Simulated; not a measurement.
WTe2 on PtS2 (PtS2 octahedral (1T); WTe2 trigonal-prismatic (1H), a metastable form; facing atoms over hollows or bridges; layers strained to one cell), space group P3m1.

The geometry comes from a PBE+D3(BJ) relaxation.

```xyz
6
Lattice="3.5413 0.0000 0.0000 -1.7707 3.0669 0.0000 0.0000 0.0000 27.1800" Properties=species:S:1:pos:R:3 pbc="T T T"
S      1.7707     1.0223     9.0350
Pt     0.0000     0.0000    10.2787
S      0.0000     2.0446    11.5192
Te     0.0000     0.0000    14.5132
W      1.7707     1.0223    16.3211
Te     0.0000     0.0000    18.1328
```

All values below come from PBE+D3(BJ) with spin-orbit coupling (plane waves to 420 eV, PAW).  Its k-point mesh 9×9×1, Fermi–Dirac width 0.01 eV. A dipole correction is on.

Task: List the levels next to the gap at Γ of this cell's own (folded) zone, from the top of the valence band (the table ends after a fixed count of bands, which can cut a degenerate set).

Result: 
```csv
band,E − E_v (eV)
v8,-1.622
v7,-1.622
v6,-1.397
v5,-1.397
v4,-0.939
v3,-0.939
v2,-0.389
v1,-0.389
c1,1.454
c2,1.454
c3,1.702
c4,1.702
c5,2.450
c6,2.450
c7,2.852
c8,2.852
```
